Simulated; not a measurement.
An input (PBEsol/PAW, no SOC):

Input:
```yaml
crystal:
  lattice:
    - [0, 2.5612133826, 2.5099891149]
    - [2.5612133826, 0, 2.5099891149]
    - [2.5612133826, 2.5612133826, 0]
  atoms:
    - { symbol: Sr, position: [0, 0, 0] }
    - { symbol: O, position: [0.5, 0.5, 0.5] }
basis: { ecutwfc: 420, ecutrho_ratio: 4, xc_grid: 2, fft_grid_basis: typed }
kpoints: { mp_grid: { grid: [11, 11, 11] } }
hamiltonian:
  xc: pbesol
  dispersion: none
  pseudopotentials: { kind: paw }
scf: { occupations: { method: fermi_dirac, width: 0.05 }, convergence: { dr2_threshold: 0.0000000002 } }
relax: { f_tol: 0.005, max_steps: 50 }
output: { forces: true, stress: true }
checkpoint: { write: state.ck, write_every: 1000 }
```

Question: Which symmetry and how many k-points will the program report, and about how many plane waves at Γ?

Answer: Space group I4/mmm (ITA 139) with 16 operations, k-points 126 of 1331, and 629 plane waves at Γ.

Question: And the final pressure?

Answer: 2.07 GPa (compression positive).

The cells carry an imposed strain or load. No phonon test of stability was made. The cell was made from SrO in the rock salt structure (space group Fm-3m, No. 225) by this change: uniaxial strain ε_zz = −2.00 %.
